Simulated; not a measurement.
Terminations of the (0001) surface of hcp Ti, measured from the surface 'clean 1x1'. Atoms come from or go to: Au: fcc Au, Cr: bcc Cr, antiferromagnetic, Ga: alpha gallium, Ge: germanium, Hf: hcp Hf, In: tetragonal indium, Mg: hcp Mg, Nb: bcc Nb, Rh: fcc Rh, Se: trigonal Se, Ta: bcc Ta, Ti: hcp Ti, Y: hcp Y. ΔE is the energy of forming the row's surface from that one (negative: more stable at these reservoirs); the vacuum level's shift is aligned on the shared bottom. No zero-point or thermal terms. These are constructed structures in small cells; real faces may alloy, dewet or reconstruct in larger ones, and not all known structures of the face are among them. Slabs of about 12 Å with all that they carry, Fermi-Dirac smearing of 0.1 eV. Bottom of the slabs: a bare face, its two planes held. Relaxed from the named starts with such symmetry as they have, on meshes of like density; energies extrapolated to zero smearing; no spin-orbit coupling, no U. Spin-polarised runs, if any, are marked in brackets, and their order is one that fits the cell; the others ran without spin. A dash marks a value that is undefined for that row (no clear gap, or no work function of a gapped slab) or was not read reliably on its mesh.

All values below come from PBE (plane waves to 420 eV, PAW).

```tsv
surface	atoms added per 1x1	ΔE per 1x1 (eV)	shift of the vacuum level (eV)	work function (eV)
p(2x2) layer of Se, one a cell, on the site that continues the host's stacking	+0.25 Se	-0.79	0.32	4.71
a layer of Hf in place of the second plane	+1 Hf, -1 Ti	0.31	0.04	4.42
a layer of Cr in place of the third plane [spin, 3.3 μB a cell]	+1 Cr, -1 Ti	0.71	0.05	4.31
a pseudomorphic layer of Au in the other hollow	+1 Au	-0.92	-0.30	4.08
(√3x√3)R30° surface alloy, Y on one Ti site of the top plane	-0.333 Ti, +0.333 Y	(withheld)	-1.17	3.22
a pseudomorphic layer of In in the other hollow	+1 In	-0.63	-0.34	4.05
a pseudomorphic layer of Ta in the host's stacking	+1 Ta	0.43	0.49	4.88
a layer of Ge in place of the third plane	+1 Ge, -1 Ti	-0.88	0.00	4.42
a pseudomorphic layer of Nb in the other hollow	+1 Nb	(withheld)	0.32	4.70
a pseudomorphic layer of Mg in the other hollow	+1 Mg	(withheld)	-0.17	4.22
a layer of Rh in place of the third plane	+1 Rh, -1 Ti	-1.01	0.04	4.45
a pseudomorphic layer of Ga in the host's stacking	+1 Ga	(withheld)	0.22	4.60
```

**Question.** Complete the blanks.

**Answer.** 
- (√3x√3)R30° surface alloy, Y on one Ti site of the top plane, ΔE per 1x1 (eV): -0.19
- a pseudomorphic layer of Nb in the other hollow, ΔE per 1x1 (eV): 0.39
- a pseudomorphic layer of Mg in the other hollow, ΔE per 1x1 (eV): -0.35
- a pseudomorphic layer of Ga in the host's stacking, ΔE per 1x1 (eV): -0.86
